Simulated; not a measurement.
Cell and atoms of amorphous Si29O58 on monolayer 1H MoS2 (0001): Atoms 1 to 36 are the crystal's; the lateral cell is the crystal's, and c was held.

```xyz
123
Lattice="9.5540 0.0000 0.0000 0.0000 11.0320 0.0000 0.0000 0.0000 20.2452" Properties=species:S:1:pos:R:3 pbc="T T T"
Mo     0.2433     3.0643     1.9027
Mo     1.8361     5.8173     1.9070
Mo     0.2529     8.5835     1.9036
Mo     1.8414     0.3047     1.9017
Mo     3.4290     3.0593     1.9026
Mo     5.0228     5.8197     1.9116
Mo     3.4315     8.5725     1.9069
Mo     5.0284     0.3106     1.9124
Mo     6.6214     3.0604     1.9134
Mo     8.2173     5.8150     1.9064
Mo     6.6216     8.5807     1.9137
Mo     8.2040     0.3048     1.9205
S      1.8332     2.1538     0.3391
S      0.2487     4.9012     0.3498
S      1.8410     7.6637     0.3429
S      0.2417    10.4297     0.3488
S      5.0279     2.1479     0.3444
S      3.4332     4.9065     0.3482
S      5.0280     7.6621     0.3499
S      3.4363    10.4254     0.3566
S      8.2079     2.1476     0.3468
S      6.6168     4.8999     0.3529
S      8.2145     7.6660     0.3545
S      6.6186    10.4284     0.3449
S      1.8374     2.1492     3.4661
S      0.2490     4.9039     3.4725
S      1.8359     7.6595     3.4609
S      0.2585    10.4254     3.4650
S      5.0193     2.1580     3.4698
S      3.4278     4.9031     3.4654
S      5.0213     7.6576     3.4653
S      3.4250    10.4193     3.4615
S      8.2133     2.1539     3.4777
S      6.6219     4.9079     3.4696
S      8.2208     7.6635     3.4603
S      6.6308    10.4254     3.4480
Si     3.3316    10.4014    16.5456
Si     9.5431     5.4314     8.1918
Si     2.5923     0.7418    10.0796
Si     7.6629     4.3038    12.5373
Si     3.9992     1.6572    14.7331
Si     2.7659     8.8314     9.7124
Si     0.5255     9.6631    16.4113
Si     1.8602     3.5602     9.7426
Si     3.8125     9.8419    13.6385
Si     7.7576    10.8862    15.1430
Si     8.3811     7.8817     7.4500
Si     6.1867     3.9086    15.1609
Si     8.1949     9.6541    12.4013
Si     3.9752     9.3259     7.1626
Si     4.6002     3.9340     8.3721
Si     2.0882     2.3190    12.4996
Si     5.8696     9.2434    16.7178
Si     9.3715     6.0022    14.5995
Si     8.2202     7.3956    17.1224
Si     5.8753     7.9097    12.1564
Si     4.6491     0.8715     8.0376
Si     6.0280     5.6439    10.3160
Si     8.7582     4.4425    17.0430
Si     6.2582     6.7968    14.9592
Si     6.7242    10.1318     6.8667
Si     8.6578     1.5208    12.8481
Si     1.1075     8.6018    13.5236
Si     1.5611     7.5554     7.2784
Si     6.8242     5.6529     7.5185
O      5.4116     4.8434     7.2334
O      6.3745     6.9279    13.3716
O      1.9766    10.2962     9.7947
O      7.5667    10.5994     5.5966
O      3.6127    10.9614     7.1357
O      1.7176     1.9551     9.3793
O      8.4219     0.1762    11.9315
O      7.6265     9.2206     7.9235
O      6.4712     6.3732     8.9570
O      7.9639     6.9358    15.3738
O      0.6560     1.8817    13.1534
O      8.1186     2.8220    12.0385
O      0.8425     9.5122    14.8296
O      3.4058     0.9458    16.1010
O      5.4081     9.1871     6.4279
O      8.8689    10.7510    16.3501
O      5.1743     2.6400    15.3162
O      5.5761     5.4285    15.4903
O      7.5077     3.8258    16.0819
O      8.8145     5.1453    13.3567
O      2.6021     1.0016    11.6903
O      2.4900     9.1864    12.8977
O      3.0262     2.6142    13.8139
O      7.1209     8.7772    11.5409
O      4.9506     9.0395    12.8328
O      8.1705     5.9251    17.7413
O      7.9125     1.2561    14.3098
O      6.4366     4.0065    13.5486
O      8.1789     4.6800     7.5944
O      1.8624    10.1350    17.2077
O      5.2017     6.8398    11.1187
O      7.2803     5.1976    11.2538
O      6.1491     0.3057     7.8445
O      5.5282     8.0375    15.6549
O      0.0302     8.8156    12.3319
O      4.1511     0.8069     9.6035
O      3.0381     4.2128     8.8028
O      5.3085     4.2426     9.8468
O      4.6508     2.4625     7.6913
O      4.1214     8.9708     8.7739
O      2.0534     3.5709    11.4089
O      0.0624     8.2177    17.0560
O      7.0599     8.4701    17.5662
O      3.5044     9.4880    15.1985
O      0.5431     4.4469     9.3727
O      6.3620    10.6105    15.9491
O      8.9365     6.8962     8.6804
O      4.5345     9.7774    17.5080
O      2.8565     8.2752     6.5400
O      7.7619     9.7015    13.9963
O      0.2522     5.1253    15.8616
O      1.7946     7.8095     8.8902
O      9.3819     3.4601    18.0523
O      0.2182     8.2759     6.6595
O      0.9428     7.0437    14.0589
O      7.3203     6.9127     6.5842
O      4.3316     0.3789    13.7138
O      1.2298     5.9124     7.1736
```

These are PBE, scalar-relativistic without spin-orbit coupling (plane waves to 420 eV, PAW) values and carry that method's errors.

The film was packed at random, melted and quenched on the CHGNet potential while the crystal's atoms were held, annealed with the faces free, and all was then relaxed with DFT. O atoms were pushed apart under 1.9 Å during the dynamics, to hinder bonds among them. The hot cell started wider than the set density and was brought back towards it in steps. It is the lowest in DFT energy of 4 quenches. It is a model cell: composition and starting density were chosen by hand. No dispersion term was used.

Bonds are counted up to Mo-Mo 3.04 Å, Mo-S 2.67 Å, Mo-Si 2.74 Å, Mo-O 2.42 Å, S-S 2.46 Å, S-Si 2.53 Å, S-O 2.05 Å, Si-Si 2.60 Å, Si-O 2.00 Å, O-O 1.58 Å. Two cations that share two anions don't count as bonded, nor two that share one unless they lie closer than Mo-Mo 2.95 Å, Mo-S 2.60 Å, Mo-Si 2.66 Å, S-S 2.25 Å, S-Si 2.31 Å, Si-Si 2.38 Å.

### Question
Which bonds join crystal and film, and how many per nm² of interface (two interfaces a cell)?

### Answer
No bonds within the cut-offs: the film rests on the crystal without bonds.

### Question
Give the coordination and bond lengths of the film's atoms.

### Answer

```json
{
  "Mean coordination of Si by anions": "3.97 (1 with 3, 28 with 4)",
  "Mean coordination of O": "1.98 (2 with 1, 55 with 2, 1 with 3)",
  "Mean Si-O bond": "1.646 Å (spread 0.038 Å, 115 counted)",
  "Bond angle at Si": "mean 109.4°, spread 6.4°",
  "Bond angle at O": "mean 130.3°, spread 11.4°"
}
```

### Question
How many Si atoms have 0, 1, 2, 3 and 4 or more oxygen neighbours?

### Answer
3: 1, 4: 28.
